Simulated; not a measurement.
```yaml
crystal:
  lattice:
    - [3.02767, 0.00000, 0.00000]
    - [-1.51383, 2.62204, 0.00000]
    - [0.00000, 0.00000, 31.71563]
  atoms:
    - { symbol: Cd, position: [0.00000, 0.00000, 0.00000] }
    - { symbol: Cd, position: [0.33333, 0.66667, 0.09091] }
    - { symbol: Cd, position: [0.00000, 0.00000, 0.18182] }
    - { symbol: Cd, position: [0.33333, 0.66667, 0.27273] }
    - { symbol: Cd, position: [0.00000, 0.00000, 0.36364] }
    - { symbol: Cd, position: [0.33333, 0.66667, 0.45455] }
    - { symbol: Cd, position: [0.00000, 0.00000, 0.54545] }
    - { symbol: Cd, position: [0.33333, 0.66667, 0.63636] }
    - { symbol: Cd, position: [0.00000, 0.00000, 0.72727] }
    - { symbol: Cd, position: [0.33333, 0.66667, 0.81818] }
    - { symbol: Cd, position: [0.66667, 0.33333, 0.90909] }
```

These are PBE (plane waves to 420 eV, PAW) values and carry that method's errors. Spin–orbit coupling is left out. Its k-point mesh 27×27×4, Fermi–Dirac width 0.1 eV.

**Question.** This stack holds a planar fault. Which, and at what energy?

**Answer.** 1 × E fault in 2H of Cd, layers chhhhhhhhcc; about 40 mJ/m² each.
